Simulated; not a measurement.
The parent structure is ZnTe in the zinc blende structure (space group F-43m, No. 216; a = 6.179 Å).

The other end (x = 1) is CdTe in the zinc blende structure (space group F-43m, No. 216): 36.23 Å³/atom, gap 0.59 eV.

Computed with DFT with PBE, PAW potentials and a 420 eV plane-wave cutoff, without spin-orbit coupling.

Cd replaces a fraction x of Zn; each row is one arrangement (x, atoms in the cell, starting space group or random), fully relaxed.

One change was made to it. Results:

| quantity | base | after |
|---|---|---|
| band gap | 1.08 eV | 0.59 eV |
| mixing energy | – | +12 meV/atom |
| valence-band top at Γ (three highest levels, from the VBM) | 0.00, 0.00, 0.00 eV | 0.00, -0.04, -0.04 eV |
| deviation of the volume from the linear (Vegard-type) interpolation | – | -0.2 % |

Problem. What was done to the base?
A. x(Cd) = 0.75, 8 atoms, Amm2
B. x(Cd) = 0.667, 6 atoms, Imm2
C. x(Cd) = 0.667, 6 atoms, P3m1
D. x(Cd) = 0.25, 8 atoms, Cm

Solution. A, x(Cd) = 0.75, 8 atoms, Amm2. For comparison, the valence-band top at Γ in the other runs: x(Cd) = 0.667, 6 atoms, P3m1 gives 0.00, 0.00, -0.11 eV; x(Cd) = 0.667, 6 atoms, Imm2 gives 0.00, -0.03, -0.05 eV; x(Cd) = 0.25, 8 atoms, Cm gives 0.00, -0.03, -0.07 eV.

These are small ordered cells, not random alloys; other orderings at the same x differ. With Te present, leaving out spin-orbit coupling can change the band edges. Stability against distortions was not tested.
